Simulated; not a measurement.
**PBE against PBEsol: Ag, uniaxial strain ε_zz = −1.80 %**

Start from Ag in the fcc (Cu type) structure (space group Fm-3m, No. 225; a = 4.1483 Å; relaxed with 0.1 eV smearing). Axes: x, y, z lie along the cube axes.

(Cell as relaxed with PBE.)

Levels (PAW): PBE (420 eV, no SOC); PBEsol (420 eV, no SOC).

Each level relaxes its own structure.

```json
[
 {"base": "volume per atom", "PBE": "17.85 Å³", "PBEsol": "16.65 Å³"},
 {"base": "lattice parameter a", "PBE": "414.8 pm", "PBEsol": "405.4 pm"},
 {"base": "band gap", "PBE": "zero", "PBEsol": "zero"}
]
```

Modification: uniaxial strain ε_zz = −1.80 %, all other strain components held at zero, atoms relaxed at fixed cell.

| quantity | PBE | PBEsol |
|---|---|---|
| pressure (mean of the normal stresses, compression positive) | 1.7 GPa | … |
| energy relative to the base (free energy F) | +2.1 meV/atom | … |
| shortest interatomic distance | 290.7 pm | … |

Q: Given the PBE results, estimate those of PBEsol.

A: 
- pressure (mean of the normal stresses, compression positive), PBEsol: 2.3 GPa
- energy relative to the base (free energy F), PBEsol: +2.5 meV/atom
- shortest interatomic distance, PBEsol: 284.1 pm

PBE's pressure lies 0.54 GPa below PBEsol's; PBE's energy relative to the base lies 0.5 meV/atom below PBEsol's; PBE's shortest interatomic distance lies 6.6 pm above PBEsol's (2.3 %). Neither level is exact; PBEsol is the comparison here, not a measurement.

Whether these cells are dynamically stable was not tested.
